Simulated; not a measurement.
Starting geometry of a relaxation of a model of amorphous Si24O50Ge, as a machine-learned potential (CHGNet) left it. It is a model cell: composition and starting density were chosen by hand, and all elements were melted together.

```
CELL_PARAMETERS angstrom
     10.41850     0.00000     0.00000
      0.00000    10.41850     0.00000
      0.00000     0.00000    10.41850
ATOMIC_POSITIONS crystal
  Si 0.44000 0.32970 0.47292
  Si 0.48875 0.26339 0.17719
  Si 0.42712 0.72434 0.25841
  Si 0.50326 0.97704 0.08865
  Si 0.56257 0.48719 0.67544
  Si 0.81884 0.17970 0.72961
  Si 0.10137 0.08940 0.77131
  Si 0.03497 0.55950 0.74256
  Si 0.78714 0.93145 0.56641
  Si 0.93410 0.78311 0.40225
  Si 0.89833 0.40564 0.54933
  Si 0.30905 0.55895 0.60934
  Si 0.29841 0.07959 0.58203
  Si 0.02374 0.45884 0.01023
  Si 0.07137 0.34912 0.33292
  Si 0.91884 0.21193 0.15613
  Si 0.80063 0.94095 0.04649
  Si 0.95763 0.84475 0.79552
  Si 0.36467 0.09865 0.85648
  Si 0.65334 0.71054 0.48039
  Si 0.23304 0.80587 0.46142
  Si 0.81758 0.43272 0.28386
  Si 0.28184 0.46237 0.16897
  Si 0.86348 0.66824 0.15588
  O  0.64978 0.85927 0.53664
  O  0.95945 0.14917 0.79190
  O  0.54444 0.69934 0.36407
  O  0.87785 0.92879 0.43515
  O  0.37952 0.58656 0.19166
  O  0.08520 0.93315 0.77561
  O  0.97393 0.45647 0.27008
  O  0.71752 0.19040 0.84853
  O  0.79668 0.28718 0.22543
  O  0.80657 0.69404 0.43923
  O  0.96633 0.73132 0.25788
  O  0.87491 0.90495 0.91392
  O  0.83247 0.31179 0.65196
  O  0.03789 0.21025 0.26268
  O  0.02261 0.45254 0.85455
  O  0.36220 0.33724 0.12048
  O  0.21052 0.12973 0.87792
  O  0.16921 0.48968 0.06345
  O  0.36855 0.19293 0.50080
  O  0.30578 0.70591 0.55699
  O  0.62611 0.44144 0.81313
  O  0.50258 0.31618 0.32749
  O  0.15787 0.13104 0.63090
  O  0.03049 0.34508 0.48467
  O  0.86189 0.84477 0.67302
  O  0.44455 0.23414 0.86229
  O  0.93172 0.53720 0.62679
  O  0.93664 0.58641 0.04499
  O  0.79022 0.42705 0.43717
  O  0.47848 0.10493 0.18009
  O  0.17466 0.53535 0.68012
  O  0.29385 0.77940 0.32009
  O  0.27319 0.95269 0.49584
  O  0.47547 0.83777 0.15802
  O  0.41034 0.99312 0.96268
  O  0.07739 0.77899 0.46945
  O  0.65077 0.98284 0.03546
  O  0.55063 0.35948 0.58164
  O  0.21102 0.40788 0.29993
  O  0.42205 0.54466 0.71623
  O  0.34203 0.45310 0.49661
  O  0.87878 0.06497 0.11286
  O  0.38234 0.04091 0.71046
  O  0.63029 0.60446 0.59382
  O  0.75926 0.56072 0.21332
  O  0.76783 0.07386 0.62465
  O  0.78861 0.79903 0.11406
  O  0.59985 0.30521 0.07065
  O  0.01233 0.69961 0.80796
  O  0.96815 0.31405 0.04515
  Ge 0.59687 0.29698 0.90043
```

Calculation: PBE, scalar-relativistic without spin-orbit coupling (plane waves to 420 eV, PAW). Sampling: the zone centre alone; Fermi-Dirac width 0.02 eV; no spin polarisation. The cell may change its volume and shape.

Bonds are counted up to Si-Si 2.60 Å, Si-O 1.90 Å, Si-Ge 2.70 Å, O-O 1.58 Å, O-Ge 2.23 Å, Ge-Ge 2.81 Å. Two cations that share two anions don't count as bonded, nor two that share one unless they lie closer than Si-Si 2.38 Å, Si-Ge 2.47 Å, Ge-Ge 2.57 Å.

What does the relaxation do?

The energy falls by 11 meV/atom in 10 steps, and the largest force component goes from 0.28 to 0.029 eV/Å. The calculation finished and met its thresholds. The volume changes by -2.1 %, to 1106.9 Å³ (the energy change holds a step of up to some meV/atom where a fresh plane-wave basis is taken at the new cell). Stress components of up to 0.0 GPa stay. Mean coordination at one set of cut-offs (metal atoms count anions alone where O, N, F or Cl are present): Si 4.00 to 4.00, O 2.00 to 2.00, Ge 4.00 to 4.00.

How do the atoms move (Å, apart from the cell's own change and a common shift)?


| atom | dx | dy | dz |
|---|---|---|---|
| O70 | 0.09 | -0.12 | 0.39 |
| O72 | -0.02 | 0.34 | -0.01 |
| O32 | 0.16 | 0.22 | 0.21 |
| O47 | 0.14 | 0.26 | 0.07 |
| O30 | -0.10 | 0.12 | -0.25 |
| O28 | 0.16 | 0.07 | 0.23 |
| O35 | -0.10 | 0.24 | -0.07 |
| O26 | 0.12 | 0.23 | 0.08 |
| O49 | -0.06 | -0.25 | 0.03 |
| O61 | -0.02 | -0.10 | -0.22 |
| O71 | -0.14 | -0.14 | -0.12 |
| Si6 | 0.09 | 0.09 | 0.19 |
| O60 | -0.04 | -0.21 | -0.05 |
| O54 | 0.16 | 0.05 | -0.13 |
| O57 | -0.21 | 0.00 | 0.05 |
| O43 | 0.10 | -0.11 | -0.14 |
| O55 | 0.01 | -0.19 | 0.02 |
| Si9 | 0.07 | -0.06 | 0.16 |
| Ge75 | 0.06 | 0.17 | 0.03 |
| O45 | 0.03 | 0.16 | -0.05 |
| Si17 | -0.06 | -0.11 | -0.11 |
| Si7 | 0.05 | 0.16 | -0.01 |
| O73 | 0.16 | 0.03 | 0.01 |
| O40 | -0.07 | -0.14 | 0.02 |
| O46 | 0.05 | 0.13 | -0.06 |
| O33 | -0.08 | -0.10 | 0.06 |
| O66 | -0.08 | -0.11 | 0.01 |
| Si4 | 0.01 | -0.02 | -0.13 |
| Si2 | 0.03 | 0.10 | -0.05 |
| Si21 | -0.05 | -0.10 | 0.02 |
| O74 | -0.09 | -0.05 | 0.02 |
| O50 | 0.10 | 0.01 | 0.02 |
| Si16 | -0.08 | -0.06 | 0.02 |
| O38 | -0.09 | -0.04 | -0.03 |
| O42 | 0.01 | -0.09 | -0.02 |
| O68 | -0.05 | 0.06 | -0.05 |
| O34 | -0.05 | 0.02 | -0.08 |
| O25 | 0.03 | 0.08 | -0.03 |
| O56 | 0.02 | -0.07 | 0.06 |
| Si23 | -0.04 | -0.08 | -0.03 |
| O31 | -0.02 | 0.04 | 0.08 |
| Si1 | 0.07 | 0.00 | -0.06 |
| O59 | -0.03 | -0.06 | -0.06 |
| O69 | 0.00 | -0.08 | 0.04 |
| Si22 | -0.02 | -0.04 | 0.07 |
| O29 | 0.03 | -0.05 | -0.06 |
| Si20 | -0.03 | 0.04 | -0.06 |
| Si18 | 0.00 | -0.04 | -0.07 |
| O36 | 0.05 | -0.03 | -0.04 |
| O52 | 0.06 | 0.01 | 0.05 |
| O44 | -0.05 | -0.01 | 0.05 |
| O48 | -0.06 | -0.03 | -0.02 |
| Si8 | 0.05 | -0.05 | 0.02 |
| O53 | -0.03 | -0.03 | 0.05 |
| O65 | 0.05 | -0.03 | -0.02 |
| O37 | -0.06 | -0.02 | 0.00 |
| Si15 | -0.06 | 0.01 | 0.01 |
| O39 | -0.04 | -0.03 | 0.02 |
| O51 | 0.04 | 0.02 | 0.03 |
| Si12 | 0.00 | -0.05 | 0.02 |
| O41 | 0.04 | 0.00 | 0.03 |
| Si5 | -0.02 | 0.04 | -0.01 |
| O63 | -0.04 | 0.03 | -0.01 |
| O67 | -0.03 | -0.01 | -0.03 |
| Si10 | 0.00 | 0.05 | 0.00 |
| O27 | -0.01 | 0.01 | -0.04 |
| Si11 | -0.03 | -0.02 | 0.00 |
| Si13 | 0.01 | 0.03 | 0.01 |
| Si24 | -0.03 | 0.00 | 0.00 |
| Si19 | 0.02 | -0.02 | -0.02 |
| O58 | -0.03 | 0.01 | -0.01 |
| Si14 | -0.01 | -0.03 | 0.00 |
| O62 | 0.01 | -0.03 | -0.01 |
| O64 | -0.02 | -0.01 | 0.01 |
| Si3 | 0.00 | -0.01 | 0.00 |
